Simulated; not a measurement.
Consider a (001) superlattice of 10 layers of CaO and 10 of CdO (both in the rock salt type), in-plane lattice that of CaO; the cell holds Ca10O20Cd10.

Level of theory: PBE (plane waves to 420 eV, PAW). Scalar-relativistic, without spin–orbit coupling; PBE gaps are too small against experiment. Its k-point mesh 9×9×1, Fermi–Dirac width 0.01 eV.

Question: Predict its period and gap.

Answer: 
```
Quantity                                                                                Value
----------------------------------------------------------------------  ---------------------
period                                                                                47.62 Å
in-plane lattice vector                                                               3.416 Å
strain of bulk CdO held on this lattice, in plane and along the normal  +1.33 %, then -1.41 %
PBE gap of the superlattice over the mesh and listed points off it       none (bands overlap)
```
